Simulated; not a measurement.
# WC: response to strain

Consider WC (space group P-6m2, No. 187; a = 2.923 Å, c = 2.846 Å; relaxed with 0.1 eV smearing). Axes: x lies along a and z along c of the hexagonal cell.

Strains are applied to the cell and any free atomic positions relax; under biaxial strain the out-of-plane vector relaxes too; under stress the whole cell relaxes.

Levels (PAW, earlier PAW set): PBE (420 eV, without spin-orbit coupling); r2SCAN (500 eV, spin-orbit coupling left out).

The base cell above is that of PBE; each level relaxes its own structures.

```tsv
case	shortest interatomic distance, PBE	shortest interatomic distance, r2SCAN
biaxial strain −4.18 %, plane normal [001], relaxed out of plane	2.170 Å	(withheld)
biaxial strain −1.64 %, plane normal [001], relaxed out of plane	2.192 Å	2.184 Å
biaxial strain +3.91 %, plane normal [001], relaxed out of plane	2.247 Å	2.239 Å
uniaxial strain ε_yy = −0.49 %	2.202 Å	2.194 Å
uniaxial stress, 0.5 GPa compression along x	2.207 Å	(withheld)
```

Question: Some entries are withheld; estimate them.

Answer: 
- biaxial strain −4.18 %, plane normal [001], relaxed out of plane, shortest interatomic distance, r2SCAN: 2.162 Å
- uniaxial stress, 0.5 GPa compression along x, shortest interatomic distance, r2SCAN: 2.199 Å

PBE lies above r2SCAN in every row, by 0.007 Å to 0.008 Å. They put the cases in the same order.

Beyond what the load breaks, stability against distortions was not tested. The final runs are not spin-polarised.
